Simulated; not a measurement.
Cost and result by functional for the surface energy, mean of two unlike faces, of the (111) surface of CoSi in its 1x1 cell (cut with top plane 3 Si, bottom plane Co + Si), outermost plane spacing 0.77 Å in the ideal cut, in the program (plane waves, PAW). Single points on the PBE structure, on one kind of machine; costs are rough ratios of the slab run's core time (references not counted) to the cheapest single point. r2SCAN's cost holds its higher cutoff (500 against 420 eV). Differences are taken against r2SCAN for comparison alone: no measured value is at hand, so the table doesn't rank accuracy.

Slab: 40 atoms, Co20Si20, 12.1 Å thick at the start; k 7x7x1, smearing 0.1 eV, dipole-corrected; all atoms relaxed; held to the start's symmetry, so lower structures may exist; no spin (magnetic order not tried), no spin-orbit, no U. These notes are the PBE run's.

| functional | relative cost | surface energy, mean of two unlike faces, (J/m²) | less r2SCAN (J/m²) |
|---|---|---|---|
| RPBE | 1 | 2.24 | -0.46 |
| PBEsol | 1 | 2.84 | 0.14 |
| LDA | 1 | 2.97 | 0.27 |
| r2SCAN | 2 | 2.70 | 0.00 |
| PBE (the relaxed run's value) | – | 2.45 | -0.25 |

The values span 0.73 J/m², while the single points' costs differ by a factor of roughly 2. Differences are of unrounded values.

The program is a quantum-chemistry and plane-wave code.
